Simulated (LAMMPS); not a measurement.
System: a symmetric tilt boundary about [1-10] in Ni (fcc), boundary plane (114) of one grain on (-1-14) of the other.

Computed with classical force field (static), pair style eam, the elements' _u3.eam files (universal-3 set of Foiles, Baskes and Daw); code LAMMPS.

```
Item                                                    Value
------------------------------------  -----------------------
boundary energy (lowest found)                     0.908 J/m²
excess volume                                          0.15 Å
Σ                                                           9
rotation about the axis                               38.94 °
disorientation (full cubic symmetry)                  38.94 °
largest excess energy of an atom                      0.15 eV
lattice constant at 0 K                               3.520 Å
cost                                  roughly 24 core-seconds
```

Potential: the _u3.eam files of the LAMMPS distribution; the Cu file's header cites Foiles et al, Phys Rev B, 33, 7983 (1986).
